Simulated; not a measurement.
Unnamed-code run on ScZnPd (Cmcm, 6 atoms in the cell): self-consistent single point.

Computed with LDA (PW92), PAW files made with PBE (plane waves; the unnamed code).

```
ScZnPd
1.0
    2.14653    -4.55886     0.00000
    2.14653     4.55886     0.00000
    0.00000     0.00000     5.25138
Sc Zn Pd
2 2 2
Direct
  0.70683   0.29317   0.75000
  0.29317   0.70683   0.25000
  0.00000   0.00000   0.00000
  0.00000   0.00000   0.50000
  0.40354   0.59646   0.75000
  0.59646   0.40354   0.25000
```

Reference input (self-consistent single point, DFT, PBEsol, plane waves, PAW files made with PBE): kpoints.mp_grid.grid = 5 5 4; hamiltonian.xc = pbesol; hamiltonian.pseudopotentials = {kind: paw} (the program's default PAW files); scf.occupations.method = gaussian; scf.occupations.width = 0.05 eV. This run's input differs from it in these lines:

Unnamed-code input:
```diff
@@ -15,3 +15,3 @@
 hamiltonian:
-  xc: pbesol
+  xc: lda
   pseudopotentials: { paw: { folder: ./paw }, kind: paw }
```

Output (repeated stretches shortened):

```
SCF iter   1: F=—  HF=-24398.963918 eV  |F-HF|=—  |Δ(HF+E_count)|=         —  Δρ=5.19e-1  dr2=5.24e2  ethr=3.10e-3  ⟨swp⟩=5.9  Hψ=4765  notcnv=0
all-band conjugate gradients solve this SCF's bands
preconditioner: auto → Kerker (q_TF=auto, 2.628 Å⁻¹)
SCF iter   2: F=—  HF=-24370.317228 eV  |F-HF|=—  |Δ(HF+E_count)|=    2.86e1  Δρ=1.93e-1  dr2=7.83e1  ethr=3.10e-3  ⟨swp⟩=4.0  Hψ=3466  notcnv=0  defer=68
   [... lines left out ...]
SCF iter   9: F=—  HF=-24364.190127 eV  |F-HF|=—  |Δ(HF+E_count)|=   2.11e-6  Δρ=7.67e-5  dr2=5.25e-6  ethr=8.80e-8  ⟨swp⟩=2.0  Hψ=1948  notcnv=0  defer=75
SCF iter  10: F=—  HF=-24364.190126 eV  |F-HF|=—  |Δ(HF+E_count)|=   1.12e-6  Δρ=2.52e-5  dr2=4.87e-7  ethr=6.40e-9  ⟨swp⟩=2.0  Hψ=2075  notcnv=0  defer=75
SCF iter  11: F=—  HF=-24364.190126 eV  |F-HF|=—  |Δ(HF+E_count)|=   1.76e-7  Δρ=1.25e-5  dr2=2.76e-7  ethr=1.22e-10  ⟨swp⟩=11.3  Hψ=5590  notcnv=0
SCF iter  12: F=-24364.190126 eV  HF=-24364.190126 eV  |F-HF|=3.89e-10  |Δ(HF+E_count)|=   4.37e-8  Δρ=1.96e-6  dr2=1.86e-9  ethr=1.22e-10  ⟨swp⟩=2.9  Hψ=4309  notcnv=0
SCF 1 converged in 12 iterations: F = -24364.190126 eV  dr2 = 1.86e-9
Free energy (F): -24364.190126 eV
Internal energy: -24364.185315 eV  (E = F + TS)
E sigma→0 (E₀):  -24364.187720 eV
Entropy (-TS):   -0.004812 eV (-0.802 meV/atom)
Fermi energy:    13.164498 eV
--- Forces (eV/Å), atoms counted from 1 ---
  atom   1  Sc     0.00000000    -0.07910804     0.00000000
  atom   2  Sc     0.00000000     0.07910804     0.00000000
  atom   3  Zn     0.00000000     0.00000000     0.00000000
  atom   4  Zn     0.00000000     0.00000000     0.00000000
  atom   5  Pd     0.00000000    -0.02718747     0.00000000
  atom   6  Pd     0.00000000     0.02718747     0.00000000
--- Stress (GPa, compression-positive) ---
       -7.073989       0.000000       0.000000
        0.000000      -6.948990       0.000000
        0.000000       0.000000      -7.013125
  P = ⅓ Tr σ = -7.0120 GPa (-70.120 kbar)
  The stress holds the Pulay correction. Without it, at fixed plane waves, as pw.x and ABINIT print it: P = -7.0417 GPa
```

The run converged in 12 iterations. Against the reference run the pressure goes from -2.99 to -7.01 GPa and the largest force goes from 0.086 to 0.079 eV/Å.

The starting cell comes from a database of computed structures (which also holds hypothetical and non-ambient phases and stackings), without a prior relaxation at this level. Spin polarisation is off. With a pressure of about -7 GPa the cell is away from its equilibrium volume at this level. The unnamed code's pressure includes its estimate of the finite-basis (Pulay) stress.
